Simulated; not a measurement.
## H on the 1x1 (0001) surface of PdCoO2 (cut with top plane Pd), one in a 1x1 cell, started at the site 'top Pd'

Host crystal: PdCoO2, a metal or without a clear band gap (PBE).

Level of theory: PBE (plane waves to 420 eV, PAW).

Set-up: 10 atoms, 12.1 Å thick at the start under the adsorbate; mesh 12x12x1; 0.1 eV smearing; dipole correction on; 4 atoms held, the rest relaxed; held to the start's symmetry, so lower structures may exist; no spin (magnetic order not tried), no spin-orbit, no U, no dispersion correction. At the end it is bonded to Pd. In PBE it is, or lies within 0.03 eV of, the lowest of the starts that converged.

```yaml
adsorption energy against ½ H2(g): -0.48 eV
work_function_of_the_top_face: 5.97 eV
change_of_the_work_function: 1.32 eV
change_of_the_step_from_the_bottom_to_the_top_vacuum_level_against_the_clean_slab: 1.31 eV
energy_released_by_relaxation: 0.29 eV
height of the binding atom over the mean of the host atoms within 0.3 Å of the top one: 1.524 Å
nearest_host_atoms_of_the_binding_atom: Pd at 1.52 Å, O at 3.71 Å, Co at 4.94 Å
largest_move_of_a_host_atom: 0.08 Å
caution: the clean host was not checked against rearrangement in a larger or rattled cell
cost: roughly 70 core-seconds
```

A negative adsorption energy means that the adsorbate is more stable on the surface than in its reference.
